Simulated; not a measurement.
Cell and atoms of amorphous Ge24S48:

```xyz
72
Lattice="12.6301 0.0000 0.0000 0.0000 12.6301 0.0000 0.0000 0.0000 12.6301" Properties=species:S:1:pos:R:3 pbc="T T T"
Ge     5.6898     3.5054    11.3072
Ge     2.6374     5.5176     3.5907
Ge     9.1550     7.9011     2.8055
Ge     6.1215     0.1481     6.1156
Ge     6.4883     7.4498     1.1160
Ge     4.3102     7.3282     4.5531
Ge     2.6636     1.9402     4.8860
Ge     9.3766     3.0222     0.2540
Ge     8.1831    11.7119     9.0471
Ge     3.4049     7.0883     0.8686
Ge    10.7203     1.3044     2.6497
Ge    11.1432     3.3143     9.6100
Ge    11.0646     7.0044     8.6105
Ge     7.5647     8.8163     8.6986
Ge     2.9021    11.5915     6.5891
Ge     1.5192     8.3137     6.8617
Ge    11.1741     0.1314    10.7821
Ge     0.3016    11.6247     1.2572
Ge     3.4126    10.4976    12.3928
Ge     1.3599     6.1754     9.5443
Ge    11.6538     8.2450     1.1559
Ge    10.0324    11.1915     3.3505
Ge     4.7385     0.3827    11.5700
Ge     5.6211     2.6138     2.0946
S      2.3312    10.7943     1.7040
S      5.5169    11.2402     0.0891
S      7.1714     6.9697     9.9629
S      3.9202     4.0893     9.7870
S      3.2674     8.3773    11.6357
S      0.0115     7.7315    10.2771
S      0.7463     2.9994     5.3330
S      7.3415     7.4941     6.8743
S      2.3728     8.7023     4.8407
S      9.4086    12.4309     1.5561
S      7.0177     0.6763     4.1458
S      4.4754     8.4249     2.4001
S      5.3703     0.4451     2.9138
S      7.4581     6.4880     3.0194
S     12.4607     4.7667     8.4172
S      3.5038     3.3097     3.2931
S      4.3646     1.8319     6.6339
S     10.8037     1.7262     8.0020
S      7.9798     0.5320     7.3027
S     11.8354     2.2464    11.5078
S      1.8845    12.4590     4.7531
S     11.9739     0.1525     8.6587
S     10.2684     3.4389     2.3984
S      4.1678     2.2297     0.1853
S      1.0301     5.0288     5.1837
S      1.5333     6.1524     1.6433
S      8.7288     9.6663     4.2667
S      5.0140     5.5482     0.7058
S      1.7205    10.3201     7.9616
S      9.6880     5.1283    11.9681
S      9.3514     8.8197     0.7860
S      6.2980     6.2085     8.1954
S     11.1179     6.9303     3.0411
S      4.9660    10.8705     5.9832
S     10.5875     0.3219     4.6736
S      2.8085     6.8069     7.9572
S      9.5181     9.9093     8.5877
S      2.7902    12.0638    10.9009
S      6.2846    10.5777     9.3213
S     12.1803    11.0281    11.8262
S      9.1872     4.3592    10.0969
S      6.0127     1.3264    10.0776
S      2.4720     4.9235    11.0362
S      8.9134     0.2655    10.8244
S     12.0518    10.2392     2.8454
S      3.2438     0.7541     7.9759
S     12.0077     7.8349     6.6274
S      0.2207     1.1463     1.8013
```

Method: PBE, scalar-relativistic without spin-orbit coupling (plane waves to 420 eV, PAW).

Preparation: random packing, a CHGNet melt and quench, and a DFT relaxation. The hot cell started wider than the set density and was brought back towards it in steps. It is the lowest in DFT energy of 4 quenches. It is a model cell: composition and starting density were chosen by hand, and all elements were melted together. No dispersion term was used. Its density started from a set value of 2.71 and ended at 2.71 g/cm³. The quench (nominally 86 K/ps over its main leg) was far faster than any real one, so the model tends to hold more defects than a real film. A cell of this size samples the disorder only roughly. The volume was held where the preparation left it, at a PBE pressure of 0.7 GPa. Stress components on the final sampling reach 0.9 GPa. Cycles of charging lowered its energy after that relaxation.

Neighbours within Ge-Ge 2.85 Å, Ge-S 2.76 Å, S-S 2.39 Å count as bonded.

Question: Give the coordination numbers, mean bond lengths and angles.

Answer: 
| Property | Result |
|---|---|
| Mean coordination of Ge | 3.67 (1 with 2, 6 with 3, 17 with 4) |
| Mean coordination of S | 2.12 (42 with 2, 6 with 3) |
| Mean Ge-S bond | 2.306 Å (spread 0.097 Å, 86 counted) |
| Mean S-S bond | 2.081 Å (spread 0.023 Å, 8 counted) |
| Mean Ge-Ge bond | 2.646 Å (spread 0.000 Å, 1 counted) |
| Bond angle at Ge | mean 106.4°, spread 10.3° |
| Bond angle at S | mean 97.7°, spread 11.8° |

Question: Which atoms depart from the most common coordination of their element?

Answer: Ge1 has 3 (S28 2.40 Å, S48 2.49 Å, S66 2.52 Å); Ge5 has 3 (S38 2.34 Å, S52 2.44 Å, S36 2.58 Å); Ge6 has 3 (S33 2.39 Å, S36 2.42 Å, Ge2 2.65 Å); Ge8 has 2 (S54 2.32 Å, S47 2.36 Å); Ge13 has 3 (S71 2.35 Å, S30 2.41 Å, S39 2.64 Å); Ge21 has 3 (S57 2.36 Å, S55 2.40 Å, S69 2.64 Å); Ge24 has 3 (S37 2.33 Å, S48 2.43 Å, S40 2.53 Å); S36 has 3 (Ge10 2.30 Å, Ge6 2.42 Å, Ge5 2.58 Å); S39 has 3 (Ge12 2.30 Å, Ge20 2.37 Å, Ge13 2.64 Å); S40 has 3 (Ge7 2.26 Å, Ge2 2.39 Å, Ge24 2.53 Å); S41 has 3 (S70 2.05 Å, Ge7 2.44 Å, Ge4 2.49 Å); S48 has 3 (Ge23 2.30 Å, Ge24 2.43 Å, Ge1 2.49 Å); S69 has 3 (Ge18 2.28 Å, Ge22 2.29 Å, Ge21 2.64 Å).
